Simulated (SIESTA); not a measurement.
## A short convergence ladder for VS (P6_3/mmc, 4 atoms in the cell)

```yaml
crystal:
  lattice:
    - [3.16029, 0.00000, 0.00000]
    - [-1.58014, 2.73689, 0.00000]
    - [0.00000, 0.00000, 6.10875]
  atoms:
    - { symbol: V, position: [0.00000, 0.00000, 0.00000] }
    - { symbol: V, position: [0.00000, 0.00000, 0.50000] }
    - { symbol: S, position: [0.66667, 0.33333, 0.25000] }
    - { symbol: S, position: [0.33333, 0.66667, 0.75000] }
```

Base method: SIESTA 5.4.2 with LDA PW92, numerical atomic orbitals DZP, PseudoDojo LDA standard norm-conserving potentials (rewritten from UPF to PSML).

Base settings: XC.functional = LDA; XC.authors = PW92; potentials = PseudoDojo LDA standard; PAO.BasisSize = DZP; PAO.EnergyShift = 0.01 Ry; MeshCutoff = 300 Ry; kgrid.MonkhorstPack = 6 6 3; OccupationFunction = FD; ElectronicTemperature = 1160.45 K; MaxSCFIterations = 150.

**The force threshold of a relaxation**

On VS (P3m1, 4 atoms in the cell): one atom moved by 0.15 angstrom.

In this ladder: MD.TypeOfRun = CG; MD.Steps = 40.

The mesh stays at the base's, so the ladder's end is converged at best in this setting alone.

Only quantities that move along the ladder and can be compared are tabulated.

```tsv
MD.MaxForceTol	largest force left (eV/Å)	relaxation steps
0.2 eV/Ang	0.0230	6
0.1 eV/Ang	0.0230	6
0.05 eV/Ang	0.0230	6
0.03 eV/Ang	0.0230	6
0.02 eV/Ang	0.0046	8
0.01 eV/Ang	0.0046	8
0.005 eV/Ang	0.0046	8
0.002 eV/Ang	0.0019	13
0.001 eV/Ang	0.0002	25
```

Coarsest MD.MaxForceTol that holds the largest force left within 0.02 eV/Å of the last step, with all finer ones: 0.02 eV/Ang; the step before is off by 0.023 eV/Å.

On the base run: the starting cell comes from a database of computed structures (which also holds hypothetical and non-ambient phases and stackings), without a prior relaxation at this level. Its lattice was rescaled by up to half a per cent. Spin polarisation is off, so a magnetic state, if there is one, cannot be reached. Values carry the incompleteness of an atom-centred basis. In the base run, with a pressure of about -9 GPa the cell is away from its equilibrium volume at this level. Without a gap this mesh is coarse (it stands for a supercell whose shortest vector is 18 Å).
